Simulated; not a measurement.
monolayer 1T PbI2 under biaxial strain, in the program (plane waves at 420 eV, PAW): atoms relaxed with PBE at each strain, HSE06 single points on those structures. Levels are read on the runs' k-meshes and count down from the vacuum level; no spin-orbit coupling.

```xyz
3
Lattice="4.6635 0.0000 0.0000 -2.3317 4.0387 0.0000 0.0000 0.0000 23.0000" Properties=species:S:1:pos:R:3 pbc="T T T"
Pb     0.0000     0.0000    11.5000
I      0.0000     2.6925    13.3644
I      2.3317     1.3462     9.6356
```

```
strain (%)  energy cost, PBE (eV a cell)  thickness (Å)  valence edge, PBE (eV)  conduction edge, PBE (eV)  valence edge, HSE06 (eV)  conduction edge, HSE06 (eV)
----------  ----------------------------  -------------  ----------------------  -------------------------  ------------------------  ---------------------------
-4                                 0.039           3.94                    6.26                        ___                      6.84                         3.41
-2                                 0.010           3.83                    6.36                       3.77                      6.95                         3.60
+0                                 0.000           3.73                    6.46                       3.94                      7.07                         3.78
+2                                 0.007           3.62                    6.55                       4.09                       ___                         3.93
+4                                 0.029           3.53                     ___                        ___                      7.14                         4.06
+6                                 0.065           3.40                    6.58                        ___                      7.15                         4.18
```

Question: Fill in the missing entries.

Answer: 
- -4, conduction edge, PBE (eV): 3.58
- +2, valence edge, HSE06 (eV): 7.13
- +4, valence edge, PBE (eV): 6.57
- +4, conduction edge, PBE (eV): 4.21
- +6, conduction edge, PBE (eV): 4.33

The program is a first-principles code.
